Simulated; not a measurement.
Band offset of SrTiO3/PbTiO3 (001) on SrTiO3 by the potential line-up, from a (001) superlattice of 4 unit cells of SrTiO3 and 4 of PbTiO3 (both in the cubic perovskite type), in-plane lattice that of SrTiO3 strained by -2 %; the cell holds Sr4O24Ti8Pb4 (PbTiO3 held in this type, which need not be the stable form; untilted and non-polar, as the cell's symmetry holds it, where a distortion can lie lower). Offsets are the edge of PbTiO3 less that of SrTiO3.

Values marked by level come from PBE (plane waves to 420 eV, PAW); HSE06 (plane waves to 420 eV, PAW). Geometries and values that name no level are of the first. Spin–orbit coupling is left out; the runs are not spin-polarised; with elements this heavy it can move edges by tenths of an eV. Its k-point mesh 6×6×1, Fermi–Dirac width 0.01 eV. HSE06 ran on meshes of its own (5×5×5); its edges and gaps are taken over the mesh and over extra points off it, mostly where PBE has its edges.

| quantity (eV) | SrTiO3 | PbTiO3 |
|---|---|---|
| valence edge over the bulk's mean potential (HSE06) | 5.139 | 4.884 |
| conduction edge over the same (HSE06) | 8.426 | 7.462 |

In the superlattice the mean electrostatic potential energy in PbTiO3 lies +1.012 eV against that in SrTiO3 (PBE).

Work out the offsets.

Valence: 4.884 − (5.139) + (+1.012) = +0.76 eV. Conduction: 7.462 − (8.426) + (+1.012) = +0.05 eV.
